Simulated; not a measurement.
Consider this model of amorphous B32N32Co. The frame is taken from the quench, at a set temperature of 300 K (mean kinetic temperature of the stretch 420 K), run with the CHGNet potential and a short-range wall. N atoms were pushed apart under 1.9 Å during the dynamics, to hinder bonds among them. The volume is set by the preparation, not predicted. It is a model cell: composition and starting density were chosen by hand, and all elements were melted together. The stretch lasted under a few ps.

```
CELL_PARAMETERS angstrom
      8.74797     0.00000     0.00000
      0.00000     8.74797     0.00000
      0.00000     0.00000     8.74797
ATOMIC_POSITIONS crystal
  B  0.17162 0.99144 0.82957
  B  0.15510 0.84176 0.01552
  B  0.55353 0.53619 0.91934
  B  0.44774 0.85809 0.46941
  B  0.64272 0.05456 0.86462
  B  0.97519 0.34693 0.15552
  B  0.31390 0.56564 0.38005
  B  0.77231 0.98620 0.43762
  B  0.53101 0.11210 0.36179
  B  0.46452 0.57673 0.65934
  B  0.94840 0.75185 0.84493
  B  0.94479 0.41818 0.48724
  B  0.90780 0.20812 0.53297
  B  0.75952 0.27310 0.97292
  B  0.10402 0.57568 0.22480
  B  0.37328 0.36865 0.59210
  B  0.62745 0.73848 0.34290
  B  0.39370 0.76829 0.74548
  B  0.94567 0.72612 0.07194
  B  0.98597 0.94544 0.62221
  B  0.83376 0.59005 0.32617
  B  0.45712 0.33008 0.18258
  B  0.59396 0.55485 0.14381
  B  0.41344 0.89194 0.95644
  B  0.91164 0.00118 0.95211
  B  0.60044 0.32214 0.75336
  B  0.34825 0.78505 0.22476
  B  0.77663 0.22716 0.28896
  B  0.67210 0.81581 0.99217
  B  0.43700 0.11739 0.63991
  B  0.85922 0.72771 0.54636
  B  0.14452 0.20492 0.65245
  N  0.84126 0.83818 0.98409
  N  0.32047 0.90023 0.81343
  N  0.69300 0.09389 0.33348
  N  0.85006 0.30069 0.40898
  N  0.31134 0.23182 0.64650
  N  0.56757 0.15354 0.75146
  N  0.64849 0.38425 0.89197
  N  0.90139 0.57655 0.48608
  N  0.06765 0.69851 0.95380
  N  0.31133 0.85386 0.07891
  N  0.29899 0.46777 0.48341
  N  0.63750 0.64933 0.01751
  N  0.67269 0.59569 0.29182
  N  0.94582 0.79035 0.67748
  N  0.09446 0.05092 0.70214
  N  0.01771 0.30842 0.60696
  N  0.57249 0.91682 0.93191
  N  0.48556 0.81503 0.31005
  N  0.47191 0.45895 0.09753
  N  0.10694 0.40762 0.20957
  N  0.75229 0.81711 0.44614
  N  0.44523 0.19744 0.25343
  N  0.82795 0.29114 0.13474
  N  0.45713 0.01922 0.49331
  N  0.43817 0.73857 0.58704
  N  0.24783 0.65980 0.27149
  N  0.88880 0.04542 0.53519
  N  0.79319 0.11732 0.91198
  N  0.07858 0.98585 0.97532
  N  0.53208 0.42074 0.63600
  N  0.45194 0.62286 0.81230
  N  0.95228 0.65093 0.21403
  Co 0.26206 0.08753 0.34797
```

Computed with PBE, scalar-relativistic without spin-orbit coupling (plane waves to 420 eV, PAW). Sampling: one k-point at (1/4, 1/4, 1/4); Fermi-Dirac width 0.01 eV; collinear spin, started from moments on atoms; no Hubbard U, moments started parallel, and no other order was tried (at the end a net moment of 1.0 μB, with unpaired spins of both signs, a broken-symmetry state; no other order was tried). One k-point is coarse where levels lie close to the Fermi energy, as here: forces can move by some tenths of an eV/Å on a denser mesh.

What static pressure (without the ions' kinetic part) does the frame have on this sampling and cutoff?

-0.54 GPa

List the forces that the calculation returns.


```csv
atom,Fx,Fy,Fz
B1,0.91,-1.26,0.44
B2,-0.41,-1.01,-1.02
B3,0.13,0.67,1.42
B4,0.16,-1.22,0.90
B5,-0.76,1.44,-1.79
B6,1.09,0.99,1.15
B7,-1.20,1.13,-0.93
B8,-0.06,-1.16,0.12
B9,0.60,-1.26,-1.11
B10,1.94,0.12,-1.36
B11,0.36,-0.01,-1.14
B12,0.05,0.20,1.92
B13,0.52,-0.93,-0.05
B14,-0.78,1.05,0.12
B15,0.80,-1.30,-0.05
B16,1.31,2.12,-1.90
B17,1.20,1.17,1.24
B18,0.38,-0.35,-1.15
B19,-0.11,-0.30,-0.39
B20,0.21,2.34,2.62
B21,1.16,1.90,-0.70
B22,-0.57,0.12,-0.84
B23,1.26,2.38,0.85
B24,-2.42,0.38,-0.31
B25,-0.97,-0.79,1.02
B26,-1.77,-0.75,-0.91
B27,-0.73,-0.61,-0.66
B28,0.90,0.99,-0.89
B29,2.50,-5.02,0.43
B30,0.84,-0.46,0.90
B31,0.50,-1.07,-0.30
B32,-0.39,0.25,-0.96
N33,0.13,0.58,-0.18
N34,-0.82,1.70,0.64
N35,-0.83,-1.56,0.46
N36,0.52,0.87,1.22
N37,-1.62,-1.82,0.10
N38,-0.70,-0.83,-1.12
N39,2.67,-0.78,0.69
N40,-0.99,-0.55,-1.40
N41,0.02,1.29,0.85
N42,0.62,-0.08,0.58
N43,0.79,-2.56,2.97
N44,0.18,0.94,0.24
N45,-0.33,-2.02,-0.62
N46,-0.46,0.91,0.29
N47,0.52,-0.48,-0.94
N48,0.35,-0.30,-0.71
N49,0.12,2.40,0.08
N50,0.85,-0.33,0.21
N51,0.08,-0.77,1.08
N52,-1.55,0.32,-1.09
N53,-0.77,0.84,-0.15
N54,-0.90,0.34,0.85
N55,-0.19,0.13,-1.11
N56,-1.09,2.41,1.41
N57,-0.75,0.91,0.47
N58,-0.58,-0.04,-0.27
N59,-0.51,-0.36,-1.20
N60,0.53,-0.97,0.82
N61,1.08,1.56,-1.13
N62,-1.85,-0.61,-0.88
N63,-0.55,-0.82,0.96
N64,-0.91,-0.14,0.10
Co65,0.34,-0.01,0.08
```
(forces in eV/Å)
